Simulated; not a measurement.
## Pressure series in Co2N

Take Co2N (space group Pnnm, No. 58; a = 4.224 Å, b = 4.483 Å, c = 2.793 Å; non-magnetic) as the base.

Cell and atoms are relaxed at each pressure.

Method: PBEsol/PAW, without spin-orbit coupling.

Notes on the quantities. enthalpy: H = E + PV relative to the base's energy.

```json
[
 {"variant": "base", "volume per atom": "8.81 Å³", "enthalpy": "–"},
 {"variant": "pressure −2 GPa", "volume per atom": "8.88 Å³", "enthalpy": "-0.11 eV/atom"},
 {"variant": "pressure −1 GPa", "volume per atom": "8.85 Å³", "enthalpy": "-0.06 eV/atom"},
 {"variant": "pressure 0.3 GPa", "volume per atom": "8.80 Å³", "enthalpy": "+0.02 eV/atom"},
 {"variant": "pressure 0.7 GPa", "volume per atom": "8.79 Å³", "enthalpy": "+0.04 eV/atom"},
 {"variant": "pressure 1.5 GPa", "volume per atom": "8.77 Å³", "enthalpy": "+0.08 eV/atom"},
 {"variant": "pressure 3 GPa", "volume per atom": "8.72 Å³", "enthalpy": "+0.16 eV/atom"},
 {"variant": "pressure 5 GPa", "volume per atom": "8.66 Å³", "enthalpy": "+0.27 eV/atom"},
 {"variant": "pressure 7.5 GPa", "volume per atom": "…", "enthalpy": "+0.41 eV/atom"},
 {"variant": "pressure 10 GPa", "volume per atom": "8.52 Å³", "enthalpy": "+0.54 eV/atom"}
]
```

Q: Fill in the withheld entries from the trend.

A: 
- pressure 7.5 GPa, volume per atom: 8.59 Å³

Load acts through the strain it causes; cell and atoms are relaxed under it. Whether these cells are dynamically stable was not tested. Competing high-pressure phases were not computed. Starting moments died away, wholly or in part, for the base; another magnetic solution may exist. The final runs are not spin-polarised.
